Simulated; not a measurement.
Subject: the energy of the reaction as written. Reaction: 4 C (graphite) + F2 (gas) → cell A. Negative: the products are lower in energy.

Cell A: a slab of composition C4F2, 6 atoms, hexagonal cell of 2.55 Å (5.6 Å²), symmetry P-3m1, 5.3 Å thick under 16 Å of vacuum, in-plane vectors held at the given values, so it may be strained; planes from bottom to top: F | C × 4 | F; a model cell; spin state with PBE: run without spin, k-point mesh 13×13×1.
```
CELL_PARAMETERS angstrom
      2.55000     0.00000     0.00000
     -1.27500     2.20836     0.00000
      0.00000     0.00000    21.31000
ATOMIC_POSITIONS crystal
  F  0.00000 0.00000 0.37582
  C  0.00000 0.00000 0.44001
  C  0.33333 0.66667 0.46368
  C  0.33333 0.66667 0.53632
  C  0.66667 0.33333 0.55999
  F  0.66667 0.33333 0.62418
```

Reference: C (graphite, P6₃/mmc), 4 atoms in the cell, k-point mesh 18×18×6 on the run's own vectors. Conventional cell: a = 2.4650 Å, b = 2.4650 Å, c = 6.7419 Å, α = 90.00°, β = 90.00°, γ = 120.00°.

Reference: an isolated F2 molecule (singlet) in a box of 11 × 11 × 13 Å.

Computed with an electronic-structure code (plane waves, PAW), the program's default PAW set, cutoff 420 eV, 500 eV for r2SCAN. The structures are at rest with PBE+D3(BJ), within the held lattices; other levels are single points on them. HSE06 runs on coarser k-point meshes, mended by the PBE difference between the two meshes. Some cells are metallic or hold partly filled levels, where a hybrid on a coarse mesh is less sure. Neutral cells; Fermi-Dirac smearing of at most 0.05 eV in the solids, energies taken to zero width. The lattices are those relaxed with PBE+D3(BJ) or held as stated, so at other levels the solids can be strained, which adds to the spread. A dispersion term (D3(BJ), or D4 for r2SCAN) was computed beside these levels and is taken off wherever the name lacks it. Static lattices, no vibrational contributions. No structure search was made; lower ones may exist. Values are for these cell sizes. Cell A has symmetry P-3m1 and got no random move, so less symmetric positions, which may lie lower, weren't tried.

Q: What is the computed value (r2SCAN)?

A: -3.51 eV, for 4 C (graphite) + F2 (gas) → cell A.

Q: What do the other levels give, and how wide is the spread?

A: 
```json
[
 {"Method": "PBE", "value (eV)": "-3.07", "less r2SCAN": "0.44"},
 {"Method": "PBE+D3(BJ)", "value (eV)": "-3.09", "less r2SCAN": "0.42"},
 {"Method": "r2SCAN+D4", "value (eV)": "-3.50", "less r2SCAN": "0.01"},
 {"Method": "HSE06", "value (eV)": "-3.59", "less r2SCAN": "-0.08"}
]
```

The levels span 0.52 eV, from HSE06 (-3.59) to PBE (-3.07).

The program is an electronic-structure code.
